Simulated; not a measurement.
Start from Li in the bcc (W type) structure (space group Im-3m, No. 229; a = 3.4352 Å; relaxed with 0.1 eV smearing). Axes: x, y, z lie along the cube axes.

Computed with an electronic-structure code, PBE, PAW, cutoff 420 eV, without spin-orbit coupling.

Modification: biaxial strain −0.83 %, plane normal [111], relaxed out of plane (Cartesian); in-plane vectors clamped, the third vector and the atoms free.

### Question
What happens to the in-plane stress and ratio −ε⊥/ε∥?

### Answer
The mean in-plane stress (compression positive) comes out as +0.3 GPa; the ratio −ε⊥/ε∥ amounts to 0.50.

Whether these cells are dynamically stable was not tested.
